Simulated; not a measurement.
Consider this model of amorphous germanium telluride (Ge27Te27).

```
CELL_PARAMETERS angstrom
     11.51103     0.00000     0.00000
      0.00000    11.51103     0.00000
      0.00000     0.00000    11.51103
ATOMIC_POSITIONS crystal
  Ge 0.29361 0.64676 0.55085
  Ge 0.11091 0.20018 0.48453
  Ge 0.05229 0.65824 0.88771
  Ge 0.70496 0.52702 0.15527
  Ge 0.91045 0.76458 0.37387
  Ge 0.19800 0.88053 0.06686
  Ge 0.38977 0.40194 0.28443
  Ge 0.59156 0.19017 0.81050
  Ge 0.76254 0.25502 0.29229
  Ge 0.36912 0.71044 0.03566
  Ge 0.11375 0.30896 0.86133
  Ge 0.49937 0.91978 0.70374
  Ge 0.29603 0.59333 0.77435
  Ge 0.31987 0.31949 0.96862
  Ge 0.87925 0.09313 0.84390
  Ge 0.78839 0.80735 0.03520
  Ge 0.62258 0.64969 0.64783
  Ge 0.51295 0.72029 0.86308
  Ge 0.33062 0.33044 0.60943
  Ge 0.78961 0.81110 0.61670
  Ge 0.54739 0.91065 0.99648
  Ge 0.96890 0.48787 0.42793
  Ge 0.88443 0.08303 0.21536
  Ge 0.41339 0.10718 0.19467
  Ge 0.93890 0.42329 0.95952
  Ge 0.53492 0.11067 0.43865
  Ge 0.52944 0.87940 0.21437
  Te 0.70314 0.04734 0.62253
  Te 0.22683 0.24766 0.22718
  Te 0.73249 0.92414 0.32478
  Te 0.03178 0.09688 0.03086
  Te 0.71019 0.60620 0.92737
  Te 0.30304 0.91645 0.29114
  Te 0.46569 0.40971 0.79314
  Te 0.22469 0.55698 0.35091
  Te 0.79325 0.32493 0.79854
  Te 0.35757 0.04964 0.96339
  Te 0.87978 0.27515 0.50452
  Te 0.21084 0.82751 0.79064
  Te 0.54493 0.34226 0.11242
  Te 0.94575 0.37410 0.20143
  Te 0.04596 0.00350 0.36892
  Te 0.35332 0.08875 0.59291
  Te 0.97973 0.71272 0.14356
  Te 0.68408 0.10004 0.01343
  Te 0.09124 0.11953 0.72438
  Te 0.08550 0.49156 0.70357
  Te 0.52585 0.35295 0.46962
  Te 0.75260 0.59178 0.43012
  Te 0.09232 0.77185 0.55606
  Te 0.48679 0.78334 0.50625
  Te 0.89799 0.84761 0.82490
  Te 0.50828 0.64949 0.21532
  Te 0.22090 0.52949 0.03447
```

Method: PBE-D3(BJ), scalar-relativistic without spin-orbit coupling, PAW (unnamed code default set, large-core Te) (plane waves to 420 eV). Neutral PBE cell, which sets geometry, pressure and energy: sampling: a 2×2×2 Γ-centred mesh; Fermi-Dirac width 0.05 eV; no spin polarisation.

Preparation: random packing, a CHGNet melt and quench, and a DFT relaxation. The hot cell started wider than the set density and was brought back towards it in steps. It is the lowest in DFT energy of 4 quenches. It is a model cell: composition and starting density were chosen by hand, and all elements were melted together. The geometry includes D3(BJ) dispersion. Its density started from a set value of 5.33 and ended at 5.89 g/cm³. The quench (nominally 42 K/ps over its main leg) was far faster than any real one, so the model tends to hold more defects than a real film. One small periodic cell is one sample of the glass; other quenches scatter about these values. The volume was free in the relaxation, at fixed shape.

Q: Give the pressure, the energy against reference phases and the spacing of the highest filled and lowest empty levels.

A: 
The pressure on a 2×2×2 Γ-centred mesh is 1.3 kbar. The largest force and stress component on that mesh (the relaxation ran on one k-point at (1/4, 1/4, 1/4)) is 0.22 eV/Å and 0.9 GPa. The energy relative to rhombohedral GeTe (lowest mix at this level among the phases computed, not always the ambient ones) is 0.197 eV/atom and the gap on a 2×2×2 Γ-centred mesh (PBE) is within the smearing (under twice its width).

The levels at the Fermi energy are partly filled. A closed spacing in one fast-quenched cell at PBE doesn't show the material to be a metal.

Neighbours within Ge-Ge 2.82 Å, Ge-Te 3.08 Å, Te-Te 3.31 Å count as bonded.
